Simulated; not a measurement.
The reference is AlAs in the zinc blende structure (space group F-43m, No. 216; a = 5.677 Å). Axes: x, y, z lie along the cube axes.

Computed with plane-wave PAW DFT at the r2SCAN level (unnamed code 500 eV), scalar-relativistic without spin-orbit coupling, earlier PAW set.

A first run, uniaxial strain ε_yy = −0.81 %, gives secant values C11 ≈ 120 GPa and C12 ≈ 57 GPa from its stress. A second run applies biaxial strain +1.20 %, plane normal [001], relaxed out of plane.

Question: What does linear elasticity predict for −ε⊥/ε∥ in the second run, and what does the run give?

Answer: Linear elasticity: 2 C12/C11 = 0.95. The run gives 0.96; any difference comes from nonlinear terms at these strains and numerical noise.

No phonon test of stability was made.
